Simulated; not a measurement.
## ZnSnP2, pressure series

Consider ZnSnP2 in the chalcopyrite structure (space group I-42d, No. 122).

Space group I-42d (No. 122); a = 5.7023 Å, b = 5.7023 Å, c = 11.4355 Å, α = 90.00°, β = 90.00°, γ = 90.00°

```tsv
atom	site	symmetry	x	y	z
Zn	4a	-4..	0.0000	0.0000	0.0000
Sn	4b	-4..	0.0000	0.0000	0.5000
P	8d	.2.	0.2500	0.2722	0.3750
```
(The calculation used a cell of 8 atoms; values per cell refer to that cell.)

Cell and atoms are relaxed at each pressure.

Method: PBE (PAW, no SOC).

| pressure (GPa) | volume per atom (Å³/atom) |
|---|---|
| -2 | 24.028 |
| -1 | 23.615 |
| 0 | 23.240 |
| 1.8 | 22.642 |
| 4.2 | ? |
| 9 | 20.857 |
| 18 | 19.359 |
| 45 | 16.719 |
| 60 | 15.783 |

Problem. Fit the third-order Birch–Murnaghan form P(V) = (3B₀/2)[(V₀/V)^(7/3) − (V₀/V)^(5/3)]·[1 + (3/4)(B₀′ − 4)((V₀/V)^(2/3) − 1)] (squares taken in P) to the rows shown and predict the withheld row.

Solution. Least squares on the printed values gives V₀ = 23.242 Å³/atom, B₀ = 65.9 GPa, B₀′ = 4.4; this predicts 21.969 Å³/atom, and the run gives 21.958 Å³/atom, 0.011 lower.

Load acts through the strain it causes; cell and atoms are relaxed under it. No phonon test of stability was made. No other phases were tried under pressure.
